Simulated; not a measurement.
Density of states of LaAlO₃ (R-3c, 10 atoms in the cell).

```xyz
10
Lattice="2.6573 1.5342 4.3249 -2.6573 1.5342 4.3249 0.0000 -3.0683 4.3249" Properties=species:S:1:pos:R:3 pbc="T T T"
La     0.0000     0.0000     3.2436
La     0.0000     0.0000     9.7309
Al     0.0000     0.0000     0.0000
Al     0.0000     0.0000     6.4873
O      1.4129    -0.6210     7.5685
O     -1.4129     0.6210     5.4061
O     -0.1686     1.5342     7.5685
O      0.1686    -1.5342     5.4061
O     -1.2443    -0.9131     7.5685
O      1.2443     0.9131     5.4061
```

Method of the run: PBE, PAW files (plane waves).

SCF settings: basis.ecutwfc = 420 eV; kpoints.mp_grid.grid = 6 6 6; hamiltonian.xc = pbe; hamiltonian.pseudopotentials = {kind: paw} (the program's default PAW files); scf.occupations.method = gaussian; scf.occupations.width = 0.01 eV. Keys of the DOS step: output.dos.nscf_kmesh.grid = 9 9 9; output.dos.method = {smearing: {sigma: 0.3}} eV.

The starting cell comes from a database of computed structures (which also holds hypothetical and non-ambient phases and stackings), without a prior relaxation at this level. Its lattice was rescaled by a random factor within 2.5 % of one.

Total DOS (both spins), as means of the tabulated values in each energy bin; the zero is the program's Fermi level, here in the middle of the gap. The curve is cut to this window, which ends near the bottom of the conduction band since only the lowest few empty bands were computed:

(E (eV), states/eV/cell): (-7.75, 2.34); (-7.25, 2.17); (-6.75, 2.03); (-6.25, 3.96); (-5.75, 4.83); (-5.25, 5.27); (-4.75, 7.26); (-4.25, 9.89); (-3.75, 7.69); (-3.25, 7.65); (-2.75, 8.69); (-2.25, 6.65); (-1.75, 1.14); (-1.25, 0.01); (-0.75, 0.00); (-0.25, 0.00); (0.25, 0.00); (0.75, 0.00); (1.25, 0.00); (1.75, 0.08); (2.25, 2.92)

The gap on the SCF mesh is 3.98 eV.

Keys are those of the program.
